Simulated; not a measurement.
Ru (Fm-3m, No. 225, 1 atom in the cell; start COD 1534914; another form than the element's usual one) was calculated with LDA (plane waves, PAW).

Input file:

Input:
```yaml
crystal:
  lattice:
    - [0.0, 1.8856101936, 1.8856101936]
    - [1.8856101936, 0.0, 1.8856101936]
    - [1.8856101936, 1.8856101936, 0.0]
  atoms:
    - { symbol: Ru, position: [0.0, 0.0, 0.0] }
basis:
  ecutwfc: 520
  ecutrho_ratio: 4
  xc_grid: 2
kpoints:
  mp_grid: { grid: [24, 24, 24] }
hamiltonian:
  xc: lda
  dispersion: none
  pseudopotentials: { paw: { folder: ./paw }, kind: paw }
scf:
  occupations: { method: fermi_dirac, width: 0.05 }
output:
  forces: false
  stress: true
  eigenvalues: true
relax:
  f_tol: 0.004
  escape_saddle: false
  max_steps: 80
```

Output (set-up and result lines):

```
WARN output.stress: scf.convergence.dr2_threshold = 1e-7 eV (the SCF's general default) is looser than the 1e-10 eV advised for a printed stress (1e-10 eV for …
Relaxation: its limit of steps is 80 (relax.max_steps)
Crystal: 1 atoms, lattice volume = 13.409 Å³
Basis set: ecut = 520 eV, 339 PW (Γ), exchange–correlation on 40×40×40 points (8 copies of the dense FFT grid, shifted against one another)
Bands: 12, of which v1, the nominal top of the filled ones, is band 8 counted from 1 (7 counted from 0)
Symmetry: 48 space group operations
Space group: Fm-3m (ITA 225), of the structure as read, at distance tolerance 2.4e-5 Å
k-points: 413 of 13824
Initial density: superposition of atomic densities (chi_scale 0.1, normalization cell)
Functional: x = slater, c = lda
SCF iter   1: F=—  HF=-5758.960150 eV  |F-HF|=—  |Δ(HF+E_count)|=         —  Δρ=1.30e-1  dr2=2.14e0
SCF iter   2: F=—  HF=-5758.246730 eV  |F-HF|=—  |Δ(HF+E_count)|=   7.13e-1  Δρ=3.49e-2  dr2=7.47e-2
  ...
SCF iter   5: F=—  HF=-5758.210551 eV  |F-HF|=—  |Δ(HF+E_count)|=   3.75e-6  Δρ=9.08e-5  dr2=4.29e-7
SCF iter   6: F=-5758.210551 eV  HF=-5758.210551 eV  |F-HF|=6.44e-9  |Δ(HF+E_count)|=   3.74e-8  Δρ=9.31e-6  dr2=8.86e-9
SCF 1 converged in 6 iterations: F = -5758.210551 eV  dr2 = 8.86e-9
relax step   1: F+E_penalty+E_count = -5758.21055125 eV  Δ(F+E_penalty+E_count) = +0.000e0 eV  max|allowed force component| = 0.000e0 eV/Å  Δτ_max = 0.0000 Å  (6 SCF iters, accepted)
SCF converged after 6 iterations
Free energy (F): -5758.210551 eV
Internal energy: -5758.200986 eV  (E = F + TS)
E sigma→0 (E₀):  -5758.205769 eV
Fermi energy:    23.276130 eV
--- Forces (eV/Å), atoms counted from 1 ---
  atom   1  Ru    -0.00000000    -0.00000000     0.00000000
--- Stress (GPa, compression-positive) ---
       -6.805292       0.000000      -0.000000
        0.000000      -6.805292       0.000000
       -0.000000       0.000000      -6.805292
  P = ⅓ Tr σ = -6.8053 GPa (-68.053 kbar)
```

The cell is one volume of an energy–volume scan, off the minimum.

The PAW data were made under PBE.

Note: the relaxation could not lower the start's symmetry, so the cell can be a saddle point above a distorted one.

Computing time: about 7 core-seconds (a rough figure).
